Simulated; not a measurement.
System: CsCl-type HfRh. Method: PBE (PAW).

Settings: plane-wave cutoff 500 eV, no spin polarisation, scalar-relativistic PAW data made under PBE.

Computed at the level's own relaxed cell.

What does this level give for the volume per atom and lattice constant a?


- volume per atom = 17.56 Å³/atom
- lattice constant a = 3.275 Å

Spin–orbit coupling is not included.
